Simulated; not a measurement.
Where the default PAW files enter, the runs use the earlier of the program's two default sets.

By LDA and PBEsol, the system below comes out a metal.

Data:

```yaml
crystal:
  lattice:
    - [4.78547, 0.00000, 0.00000]
    - [0.00000, 5.99780, 0.00000]
    - [2.39274, -2.99890, 2.99890]
  atoms:
    - { symbol: Al, position: [0.34139, 0.50000, 0.31722] }
    - { symbol: Al, position: [0.65861, 0.50000, 0.68278] }
    - { symbol: Al, position: [0.84139, 0.81722, 0.31722] }
    - { symbol: Al, position: [0.15861, 0.18278, 0.68278] }
    - { symbol: Cu, position: [0.75000, 0.00000, 0.00000] }
    - { symbol: Cu, position: [0.25000, 0.00000, 0.00000] }
```

Space group of this cell: I4/mcm. The cell is taken as given; by PBEsol its mean pressure is 0.8 GPa.

The current runs along the normal of the first two printed vectors, the (100) plane. All runs by the program, plane waves and PAW, without spin-orbit coupling; the base is PBEsol.

| run | mean pressure (GPa) | G/A, both spins (10¹⁵ S/m²) |
|---|---|---|
| base | 0.8 | 0.96 |
| all lengths scaled by 0.98 | 8.6 | 0.97 |
| all lengths scaled by 1.02 | -5.1 | 0.97 |
| lda in place of pbesol | -2.4 | 0.98 |
| lengths across the current scaled by 0.98, ions clamped | 5.9 | … |
| lengths across the current scaled by 1.02, ions clamped | -3.3 | … |
| lengths along the current scaled by 0.97, ions clamped | 4.5 | 1.02 |
| lengths along the current scaled by 1.03, ions clamped | -2.2 | 0.92 |

Q: Complete the blanks.

A: 
- lengths across the current scaled by 0.98, ions clamped, G/A, both spins (10¹⁵ S/m²): 0.94
- lengths across the current scaled by 1.02, ions clamped, G/A, both spins (10¹⁵ S/m²): 0.99
